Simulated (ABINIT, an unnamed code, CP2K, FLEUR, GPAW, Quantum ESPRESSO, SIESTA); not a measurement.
# KMgH₃ (Pm-3m, 5 atoms in the cell) computed with different codes at matched settings

Self-consistent single point.

```
CELL_PARAMETERS angstrom
      3.98810     0.00000     0.00000
      0.00000     3.98810     0.00000
      0.00000     0.00000     3.98810
ATOMIC_POSITIONS crystal
  K  0.00000 0.00000 0.00000
  Mg 0.50000 0.50000 0.50000
  H  0.50000 0.00000 0.50000
  H  0.00000 0.50000 0.50000
  H  0.50000 0.50000 0.00000
```

Shared settings, as the unnamed code writes them: kpoints.mp_grid.grid = 4 4 4; scf.occupations.method = fixed. Potentials and cutoffs stand in the table.

| code | model | pressure (GPa) | gap on the mesh (eV) | cutoff |
|---|---|---|---|---|
| unnamed code | PBEsol, PAW files made with PBE | -0.37 | 2.336 | default |
| SIESTA | GGA PBEsol, numerical atomic orbitals TZP, PseudoDojo PBEsol standard norm-conserving potentials (rewritten from UPF to PSML) | -0.05 | 2.098 | grid 400 Ry |
| ABINIT | PBEsol, PAW (JTH v2.0 PBE PAW, files made for PBE) | -0.20 | 2.341 | 30 Ha |
| GPAW | PBEsol, GPAW PAW datasets PBEsol (made by gpaw-setup) | -0.29 | 2.343 | 850 eV |
| FLEUR | PBEsol, all-electron FLAPW (FLEUR), scalar-relativistic valence | – | 2.337 | Kmax 4.4 1/bohr |
| Quantum ESPRESSO | PBEsol, SSSP 1.1.2 precision (PBE) pseudopotentials | -0.42 | 2.331 | 75 Ry |
| CP2K | PBEsol, GPW, DZVP-MOLOPT-SR-GTH basis, GTH-PBE potentials (GTH_POTENTIALS) | -2.00 | 0.419 | grid 1000 Ry |

A dash marks a value that a program does not give, or that is left out as unsure.

Gaps are read on the mesh.

The spread over the programs that give each value: pressure within 1.95 GPa; gap on the mesh within 1.924 eV.

SIESTA and CP2K use small atom-centred bases, whose incompleteness enters pressures, forces and empty levels differently from a plane-wave cutoff. FLEUR treats all electrons, but the usual bases taken here (sphere radii, linearisation, local orbitals, empty states) were not tested for convergence, so the values are no reference for the others. The unnamed code's pressure is given at a fixed set of plane waves, as the other plane-wave codes print theirs; with its correction for the finite basis it is -0.31 GPa. In the pressure, CP2K (by 1.66) lies more than 1 GPa from the median of the plane-wave programs. In the gap, SIESTA (by 0.240) and CP2K (by 1.919) lie more than 0.12 eV from the median of the plane-wave programs.

The starting cell comes from a database of computed structures (which also holds hypothetical and non-ambient phases and stackings), without a prior relaxation at this level.

Left out of this page: Elk (failed or unconverged).

Keys are those of the unnamed code.
